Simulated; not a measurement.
**Several settings converged on the (110) slab of SiS2 (cut from a parent of space group no. 122; 12 atoms in the cell)**

```
S2Si
1.0
    5.88263     0.00000     0.00000
   -5.30627     5.85433     0.00000
    0.00000     0.00000    20.18662
S Si
8 4
Cartesian
 -2.59657   4.48732   7.26060
  0.51980   4.29418   9.23590
  0.23162   1.36702   6.99999
  2.99788   1.56015   8.97531
  0.05656   1.56015  11.21130
  3.17294   1.36702  13.18662
 -2.42152   4.29418  10.95061
  0.34475   4.48732  12.92591
  2.27803   0.73179   7.13030
 -3.31642   3.65896   9.10560
 -0.37510   3.65896  11.08090
  5.21935   0.73179  13.05620
```

Base method: LDA (PW92), default PAW files made with PBE (plane waves).

Base settings: basis.ecutwfc = 420 eV; kpoints.mp_grid.grid = 4 3 1; hamiltonian.xc = lda; hamiltonian.pseudopotentials = {kind: paw} (the program's default PAW files); scf.occupations.method = fermi_dirac; scf.occupations.width = 0.05 eV.

The count of work is k-points × plane waves × bands × iterations; it is no time. Core times come from one kind of shared machine, to one figure; runs under 30 s give none.

**The vacuum**

The mesh stays at the base's, so the ladder's end is converged at best in this setting alone.

Only quantities that move along the ladder and can be compared are tabulated.

```csv
vacuum between outermost atoms (Å),free energy less the last step's (meV/atom),largest difference of a force vector from the last step's (eV/Å),gap on the mesh (eV),count of work / last
3.0,-114.56,1.729,0.827,0.25
4.0,-20.45,0.234,0.588,0.32
5.0,-4.31,0.036,0.575,0.35
6.0,-0.99,0.007,0.544,0.34
7.0,-0.23,0.001,0.537,0.36
8.0,-0.04,0.001,0.535,0.39
10.0,0.03,0.001,0.535,0.45
12.0,0.02,0.002,0.535,0.50
14.0,0.02,0.001,0.535,0.56
17.0,0.02,0.001,0.535,0.64
20.0,0.02,0.001,0.535,0.72
25.0,0.02,0.002,0.535,0.86
30.0,0.00,0.000,0.535,1.0
```

Smallest vacuum between outermost atoms (Å) that holds the free energy within 0.5 meV/atom of the last step, with all finer ones: 7.0, at 0.36 of the last step's count of work; the step before is off by 0.99 meV/atom.

Smallest vacuum between outermost atoms (Å) that holds the forces within 0.005 eV/Å of the last step, with all finer ones: 7.0, at 0.36 of the last step's count of work; the step before is off by 0.007 eV/Å.

Smallest vacuum between outermost atoms (Å) that holds the gap on the mesh within 0.01 eV of the last step, with all finer ones: 6.0, at 0.34 of the last step's count of work; the step before is off by 0.041 eV.

**The plane-wave cutoff**

The mesh stays at the base's, so the ladder's end is converged at best in this setting alone.

Only quantities that move along the ladder and can be compared are tabulated.

| basis.ecutwfc | free energy less the last step's (meV/atom) | largest difference of a force vector from the last step's (eV/Å) | count of work / last |
|---|---|---|---|
| 210 eV | 223.82 | 0.100 | 0.12 |
| 250 eV | 80.05 | 0.013 | 0.16 |
| 295 eV | 23.27 | 0.002 | 0.21 |
| 355 eV | 3.57 | 0.002 | 0.27 |
| 420 eV | 0.78 | 0.001 | 0.35 |
| 505 eV | 0.41 | 0.000 | 0.47 |
| 630 eV | 0.08 | 0.000 | 0.65 |
| 840 eV | 0.00 | 0.000 | 1.0 |

Coarsest basis.ecutwfc that holds the free energy within 5 meV/atom of the last step, with all finer ones: 355 eV, at 0.27 of the last step's count of work; the step before is off by 23 meV/atom.

Coarsest basis.ecutwfc that holds the forces within 0.005 eV/Å of the last step, with all finer ones: 295 eV, at 0.21 of the last step's count of work; the step before is off by 0.013 eV/Å.

**The depth of the relaxed slab**

On a (110) slab of SiS2 (cut from a parent of space group no. 122; 6 atoms in the cell), and deeper slabs.

In this ladder: relax = atoms; relax.f_tol = 0.02 eV/Å.

Surface energy = (E_slab − N e_bulk)/2A, with e_bulk from the bulk crystal on its finest mesh (349 k-points); errors per atom of slab and bulk, whose meshes differ, grow with N.

The mesh stays at the base's, so the ladder's end is converged at best in this setting alone.

Only quantities that move along the ladder and can be compared are tabulated.

| atoms | surface energy (J/m²) | gap on the mesh (eV) | relaxation steps | core time / last (rough) |
|---|---|---|---|---|
| 6 | 0.145 | 3.214 | 11 | 0.09 |
| 18 | 0.750 | 2.304 | 10 | 0.4 |
| 24 | 0.737 | 2.300 | 10 | 0.7 |
| 30 | 0.724 | 2.307 | 9 | 1 |

Smallest size that holds the gap on the mesh within 0.1 eV of the last step, with all finer ones: 18, at about 0.4 of the last step's time; the step before is off by 0.91 eV.

Smallest size that holds the surface energy within 0.1 J/m² of the last step, with all finer ones: 18, at about 0.4 of the last step's time; the step before is off by 0.58 J/m².

On the base run: the starting cell comes from a database of computed structures (which also holds hypothetical and non-ambient phases and stackings), without a prior relaxation at this level. The slab is cut from that crystal, and its faces are unrelaxed. Its lattice was rescaled by up to half a per cent. Spin polarisation is off, though cut faces can carry moments; a gap of a slab can lie between surface states. In the base run, forces exceed 1 eV/Å. Another mesh or the band path of this cell gives a smaller gap, so this value is not converged in the mesh.

Keys are those of the program.
